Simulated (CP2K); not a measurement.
## Worked example: self-consistent single point of ZrO2 (I4mm, 3 atoms in the cell) in CP2K

Method: PBE, GPW, DZVP-MOLOPT-SR-GTH basis, GTH-PBE potentials (GTH_POTENTIALS) in CP2K.

This input was run:

```
&GLOBAL
  PROJECT run
  RUN_TYPE ENERGY_FORCE
  PRINT_LEVEL MEDIUM
&END GLOBAL
&FORCE_EVAL
  METHOD Quickstep
  STRESS_TENSOR ANALYTICAL
  &DFT
    BASIS_SET_FILE_NAME BASIS_MOLOPT
    POTENTIAL_FILE_NAME GTH_POTENTIALS
    &QS
      METHOD GPW
      EPS_DEFAULT 1E-10
    &END QS
    &MGRID
      CUTOFF 500
      REL_CUTOFF 50
      NGRIDS 5
    &END MGRID
    &SCF
      SCF_GUESS ATOMIC
      EPS_SCF 1E-6
      MAX_SCF 100
      ADDED_MOS 5
      &DIAGONALIZATION
        ALGORITHM STANDARD
      &END DIAGONALIZATION
      &MIXING
        METHOD BROYDEN_MIXING
        ALPHA 0.3
        NBUFFER 10
        BETA 1.5
      &END MIXING
      &SMEAR ON
        METHOD FERMI_DIRAC
        ELECTRONIC_TEMPERATURE [K] 116.05
      &END SMEAR
    &END SCF
    &KPOINTS
      SCHEME MACDONALD 4 4 4 0.125 0.125 0.125
    &END KPOINTS
    &XC
      &XC_FUNCTIONAL PBE
      &END XC_FUNCTIONAL
    &END XC
    &PRINT
      &MO
        EIGENVALUES T
        OCCUPATION_NUMBERS T
        NDIGITS 8
        FILENAME mo
        &EACH
          QS_SCF 0
        &END EACH
        ADD_LAST NUMERIC
      &END MO
      &MULLIKEN ON
      &END MULLIKEN
    &END PRINT
  &END DFT
  &SUBSYS
    &CELL
      A 3.61716900 0.00000000 0.00000000
      B 1.80858500 3.13256100 0.00000000
      C 1.80858500 1.04418700 2.95340600
      PERIODIC XYZ
    &END CELL
    &COORD
      Zr       0.03535421     0.02041177    -0.02886659
      O        1.80858475     1.04418700     0.73835150
      O        5.42575425     3.13256100     2.21505450
    &END COORD
    &KIND Zr
      BASIS_SET DZVP-MOLOPT-SR-GTH
      POTENTIAL GTH-PBE-q12
    &END KIND
    &KIND O
      BASIS_SET DZVP-MOLOPT-SR-GTH
      POTENTIAL GTH-PBE-q6
    &END KIND
  &END SUBSYS
  &PRINT
    &FORCES ON
    &END FORCES
    &STRESS_TENSOR ON
    &END STRESS_TENSOR
  &END PRINT
&END FORCE_EVAL
```

Output (repeated stretches shortened):

```
 GLOBAL| Method name                                                        CP2K
 GLOBAL| Project name                                                        run
 GLOBAL| Run type                                                   ENERGY_FORCE

 CELL| Volume [angstrom^3]:                                            33.465051
 CELL| Vector a [angstrom]:       3.617     0.000     0.000   |a| =     3.617169
 CELL| Vector b [angstrom]:       1.809     3.133     0.000   |b| =     3.617170
 CELL| Vector c [angstrom]:       1.809     1.044     2.953   |c| =     3.617169
 CELL| Angle (b,c), alpha [degree]:                                    59.999993
 CELL| Angle (a,c), beta  [degree]:                                    59.999993
 CELL| Angle (a,b), gamma [degree]:                                    59.999999
 CELL| Numerically orthorhombic:                                              NO
 CELL| Periodicity                                                           XYZ

 DFT| Spin restricted Kohn-Sham (RKS) calculation                            RKS
 DFT| Multiplicity                                                             1
 DFT| Number of spin states                                                    1
 DFT| Charge                                                                   0
 DFT| XC density smoothing                                                  NONE
 DFT| XC derivatives                                                          PW

 QS| Method:                                                                 GPW
 QS| Density plane wave grid type                        NON-SPHERICAL FULLSPACE
 QS| Number of grid levels:                                                    5
 QS| Density cutoff [a.u.]:                                                250.0
 QS| Multi grid cutoff [a.u.]: 1) grid level                               250.0
   [... lines left out ...]
 BRILLOUIN| Wavefunction type                                            COMPLEX
 BRILLOUIN| List of Kpoints [2 Pi/Bohr]                                       36
 BRILLOUIN| Number           Weight            X              Y              Z
 BRILLOUIN|     1           0.03125       -0.25000       -0.25000       -0.25000
 BRILLOUIN|     2           0.03125       -0.25000       -0.25000        0.00000
 BRILLOUIN|     3           0.03125       -0.25000       -0.25000        0.25000
   [... 33 lines left out ...]
 *******************************************************************************

 Extrapolation method: initial_guess

 Re-scaling the density matrix to get the right number of electrons
                  # Electrons              Trace(P)               Scaling factor
                           24                24.000                        1.000

 Number of electrons:                                                         24
 Number of occupied orbitals:                                                 12
 Number of molecular orbitals:                                                17

 Number of orbital functions:                                                 52
 Number of independent orbital functions:                                     52
 SCF WAVEFUNCTION OPTIMIZATION

  Step     Update method      Time    Convergence         Total energy    Change
     1 NoMix/Diag. 0.30E+00      -     2.13815823       -79.6546401163 -7.97E+01
     2 Broy./Diag. 0.30E+00      -     0.15898997       -76.6236321897  3.03E+00
     3 Broy./Diag. 0.30E+00      -     0.20059730       -78.7687354774 -2.15E+00
     4 Broy./Diag. 0.30E+00      -     0.04748644       -79.7567737804 -9.88E-01
     5 Broy./Diag. 0.30E+00      -     0.04790384       -79.1211788956  6.36E-01
     6 Broy./Diag. 0.30E+00      -     0.00508236       -79.4134397679 -2.92E-01
     7 Broy./Diag. 0.30E+00      -     0.00434155       -79.4260103491 -1.26E-02
   [... 3 lines left out ...]
    11 Broy./Diag. 0.30E+00      -     0.00010924       -79.4187667009  6.45E-04
    12 Broy./Diag. 0.30E+00      -     0.00000832       -79.4183508234  4.16E-04
    13 Broy./Diag. 0.30E+00      -     0.00001339       -79.4184091392 -5.83E-05
    14 Broy./Diag. 0.30E+00      -     0.00000124       -79.4183610102  4.81E-05
    15 Broy./Diag. 0.30E+00      -     0.00000077       -79.4183651482 -4.14E-06
  *** SCF run converged in    15 steps ***

  Electronic density on regular grids:        -23.9999999982        0.0000000018
  Core density on regular grids:               23.9999999988       -0.0000000012
  Total charge density on r-space grids:        0.0000000006
  Total charge density g-space grids:           0.0000000006

  Overlap energy of the core charge distribution:               0.00000000000052
  Self energy of the core charge distribution:               -169.48145674403702
  Core Hamiltonian energy:                                     42.91673322185746
  Hartree energy:                                              60.22699830618892
  Exchange-correlation energy:                                -13.08063993224377
  Electronic entropic energy:                                  -0.00000000000000
  Fermi energy:                                                 0.39904190997307

  Total energy:                                               -79.41836514823390
  Total energy (extrapolated to T->0):                        -79.41836514823390

                     Mulliken Population Analysis

 #  Atom  Element  Kind  Atomic population                           Net charge
       1     Zr       1         10.739311                              1.260689
       2     O        2          6.630345                             -0.630345
       3     O        2          6.630344                             -0.630344
 # Total charge                             24.000000                 -0.000000

 ENERGY| Total FORCE_EVAL ( QS ) energy [hartree]            -79.418365153095579

 FORCES| Atomic forces [hartree/bohr]
 FORCES|   Atom     x               y               z               |f|
 FORCES|      1 -3.05281152E-03 -1.76254654E-03  2.49265561E-03   4.31735573E-03
 FORCES|      2  1.52600625E-03  8.81165069E-04 -1.24582837E-03   2.15806285E-03
 FORCES|      3  1.52595995E-03  8.80893707E-04 -1.24612827E-03   2.15809248E-03
 FORCES| Sum    -8.45332292E-07 -4.87761020E-07  6.98972562E-07
 FORCES| Total atomic force                                       1.20044164E-06

 STRESS| Analytical stress tensor [bar]
 STRESS|                        x                   y                   z
 STRESS|      x        1.94752274281E+03  -1.28219574518E+01   5.25299313313E+01
 STRESS|      y       -1.28219574518E+01   1.96278220984E+03   3.01859557264E+01
 STRESS|      z        5.25299313313E+01   3.01859557264E+01   1.94032733794E+03
 STRESS| 1/3 Trace                                             1.95021076353E+03
```

The run converged in 15 iterations.

The starting cell has typed, rounded lattice constants, without a prior relaxation at this level. Its lattice was rescaled by up to half a per cent. One atom was moved a little off its site on purpose. Values carry the incompleteness of an atom-centred basis.

Cost on one core of a shared machine: roughly 90 s.
